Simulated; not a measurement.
Defect: O vacancy in tetragonal SrTiO3, charge state +2. The step: one O atom jumps into the vacancy from a nearby O site; the atom moves 2.40 Å along (0.23, -0.20, 0.21) of the unit cell; the moving atom starts with neighbours Ti at 1.93, Ti at 2.04 Å and ends with Ti at 1.89, Ti at 2.11 Å. A PBE band (plane-wave PAW, one k-point at (0.250, 0.250, 0.250), 80 host sites, 97 SCF runs with any check of the saddle's order, static, no finite-size correction) gives a forward barrier of 0.31 eV. The check of the saddle point's order was inconclusive, and it lies on a symmetry element of the cell, where a band can be held. The charge state is imposed; whether it is stable for some Fermi level was not computed. Forms of the defect that were not tried may lie lower. The start lies 0.16 eV above the lowest site run (PBE).

Single points at the band's start and saddle point can refine it. Rough cost of one point, in units of the band's mean SCF on the same machine:

| Level | Cost of one point |
|---|---|
| PBE, a 2×2×2 k-point mesh shifted by half a step | about 5 |
| r2SCAN at 500 eV, one k-point at (0.250, 0.250, 0.250) | about 2 |

Problem. Which of these move the barrier by more than 0.1 eV, and how far does each move it?

Solution. Not one does. PBE, a 2×2×2 k-point mesh shifted by half a step: -0.02 eV; r2SCAN at 500 eV, one k-point at (0.250, 0.250, 0.250): +0.03 eV. Each functional is compared with PBE at the same k-points.

The program is a first-principles code.
